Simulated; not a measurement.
CsCl-type RuAl was calculated with HSE06 (plane waves, PAW).

Settings: plane-wave cutoff 520 eV, 12×12×12 k mesh, Fermi–Dirac smearing of a width set by the program, no spin polarisation, scalar-relativistic PAW data made under PBE.

Computed at the level's own relaxed cell.

Problem. Estimate the elastic constant C11, elastic constant C12 and elastic constant C44 that the calculation returns.

Solution. 
elastic constant C11: 355 GPa
elastic constant C12: 160 GPa
elastic constant C44: 135 GPa

Note: hybrids on metals are sensitive to the k mesh.

Elastic constants are with the ions relaxed.

The computed numbers hold no vibrational or temperature effects.

Computing time: about 60 core-minutes (a rough figure).
